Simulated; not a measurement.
BaZrO3, point defects

Consider a 20-atom supercell of BaZrO₃ in the cubic perovskite structure (space group Pm-3m, No. 221) at its relaxed geometry.

```
CELL_PARAMETERS angstrom
      4.20498    -4.20498    -4.20498
     -4.20498     4.20498    -4.20498
      4.20498     4.20498     4.20498
ATOMIC_POSITIONS crystal
  Ba 0.50000 0.50000 0.00000
  Ba 0.00000 0.00000 0.00000
  Ba 0.00000 0.50000 0.50000
  Ba 0.50000 0.00000 0.50000
  Zr 0.50000 0.50000 0.50000
  Zr 0.00000 0.00000 0.50000
  Zr 0.00000 0.50000 0.00000
  Zr 0.50000 0.00000 0.00000
  O  0.25000 0.50000 0.25000
  O  0.75000 0.00000 0.25000
  O  0.75000 0.50000 0.75000
  O  0.25000 0.00000 0.75000
  O  0.75000 0.75000 0.50000
  O  0.25000 0.25000 0.50000
  O  0.25000 0.75000 0.00000
  O  0.75000 0.25000 0.00000
  O  0.50000 0.25000 0.25000
  O  0.00000 0.75000 0.25000
  O  0.00000 0.25000 0.75000
  O  0.50000 0.75000 0.75000
```

One neutral defect a cell, atoms relaxed at fixed cell.

The values are results of an electronic-structure code, r2SCAN, PAW, cutoff 500 eV, scalar-relativistic without spin-orbit coupling, not measurements.

```tsv
case	gap of the supercell	largest displacement of a host atom from its site in the perfect cell	pressure	total moment of the cell
perfect supercell	3.73 eV	–	0.0 GPa	–
O on a Zr site (antisite), symmetric start	zero	0.07 Å	-1.3 GPa	0.0 μB
S on a O site, symmetric start	3.11 eV	0.19 Å	9.9 GPa	0.0 μB
Na on a Ba site	zero	…	…	…
Se on a O site, symmetric start	2.92 eV	0.22 Å	13.3 GPa	0.0 μB
Li interstitial (started 2.10 Å from the nearest host atom), symmetric start	zero	0.34 Å	3.7 GPa	0.4 μB
```

Task: What belongs in the blanks?

Result: 
- Na on a Ba site, largest displacement of a host atom from its site in the perfect cell: 0.08 Å
- Na on a Ba site, pressure: -1.2 GPa
- Na on a Ba site, total moment of the cell: 1.0 μB

Other magnetic orders, which the real material may have, were not ruled out. The cell is small, so the values are those of an ordered compound at a high defect concentration; dilute-limit values will differ. A case with no gap was solved on a k-mesh chosen for an insulator, which is coarse for it. Defects with a symmetric start kept the site's symmetry and may sit on a saddle; the others started slightly shaken. Seeded moments were not kept for O on a Zr site (antisite), S on a O site, Se on a O site and Li interstitial (started 2.10 Å from the nearest host atom).
